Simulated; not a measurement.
Start of a relaxation of In-slab on MoS2 (a run towards one local minimum of the spacing) (MoS2 trigonal-prismatic (1H); facing atoms over hollows or bridges; layers strained to one cell):

```yaml
crystal:
  lattice:
    - [3.15398, 0.00000, 0.00000]
    - [-1.57699, 2.73143, 0.00000]
    - [0.00000, 0.00000, 32.16100]
  atoms:
    - { symbol: S, position: [0.66667, 0.33333, 0.27984] }
    - { symbol: Mo, position: [0.33333, 0.66667, 0.32835] }
    - { symbol: S, position: [0.66667, 0.33333, 0.37685] }
    - { symbol: In, position: [0.33333, 0.66667, 0.46703] }
    - { symbol: In, position: [0.66667, 0.33333, 0.55140] }
    - { symbol: In, position: [0.00000, 0.00000, 0.63577] }
    - { symbol: In, position: [0.33333, 0.66667, 0.72015] }
```

Method: PBE (plane waves to 420 eV, PAW). Spin–orbit coupling is left out; the runs are not spin-polarised. Its k-point mesh 15×15×1, Fermi–Dirac width 0.05 eV. A dipole correction is on.

Without a dispersion term the force test is met over a range of spacings. Held fixed: the whole cell; x and y of atoms 6, 7 are held; free forces relaxed under 0.012 eV/Å.

**Question.** What does it relax into, and how much energy is released?

**Answer.** The energy falls by 0.200 eV, and the end has space group P3m1, which the start had and the run cannot lower; the largest move of an atom within the cell is 0.971 Å (In7).

```yaml
crystal:
  lattice:
    - [3.15398, 0.00000, 0.00000]
    - [-1.57699, 2.73143, 0.00000]
    - [0.00000, 0.00000, 32.16100]
  atoms:
    - { symbol: S, position: [0.66667, 0.33333, 0.25763] }
    - { symbol: Mo, position: [0.33333, 0.66667, 0.30656] }
    - { symbol: S, position: [0.66667, 0.33333, 0.35562] }
    - { symbol: In, position: [0.33333, 0.66667, 0.46949] }
    - { symbol: In, position: [0.66667, 0.33333, 0.56258] }
    - { symbol: In, position: [0.00000, 0.00000, 0.65718] }
    - { symbol: In, position: [0.33333, 0.66667, 0.75033] }
```
